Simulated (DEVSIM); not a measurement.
Structure: Ru/ZrO2/n-GaAs capacitor, at 250 K.

| layer (left to right) | material | thickness (nm) | Nd (cm⁻³) |
|---|---|---|---|
| 1 | ZrO2 | 20.0 | - |
| 2 | GaAs | 15000 | 1.8e15 |

Metal gate on the left, work function 4.7 eV. Fixed charge at the semiconductor interface -6e10 cm⁻² (in units of +e); no interface traps.

Constants are typed, rounded textbook-type inputs, not results; the design itself was drawn at random and stands for no fabricated device. Values at 300 K; Nc and Nv go as T^1.5, mobilities as T to minus their exponent, the gap by Varshni's rule with the affinity fixed.

| parameter | ZrO2 | GaAs |
|---|---|---|
| gap (eV) | 5.7 | 1.424 |
| affinity (eV) | 2.6 | 4.07 |
| permittivity | 25 | 12.9 |
| Nc (cm⁻³) | - | 4.7e17 |
| Nv (cm⁻³) | - | 9e18 |
| Varshni α (eV/K) | - | 0.000541 |
| Varshni β (K) | - | 204 |

Simulated with DEVSIM: 1D Poisson equation in equilibrium, Boltzmann statistics, complete ionisation; no quantum confinement or tunnelling. Metal contacts follow the ideal Schottky-Mott rule: no Fermi-level pinning, no interface dipoles.

### Question
Give the band bending (positive: bands bend down) and minority sheet density.

### Answer

```json
[
 {"Vg (V)": "-1", "ψs (V)": "-1.328", "minority carriers (cm⁻²)": "1.2e12"},
 {"Vg (V)": "-0.7", "ψs (V)": "-1.198", "minority carriers (cm⁻²)": "1.2e10"},
 {"Vg (V)": "-0.4", "ψs (V)": "-0.903", "minority carriers (cm⁻²)": "< 1e8"},
 {"Vg (V)": "-0.1", "ψs (V)": "-0.607", "minority carriers (cm⁻²)": "< 1e8"},
 {"Vg (V)": "0.2", "ψs (V)": "-0.312", "minority carriers (cm⁻²)": "< 1e8"},
 {"Vg (V)": "0.5", "ψs (V)": "-0.023", "minority carriers (cm⁻²)": "< 1e8"}
]
```
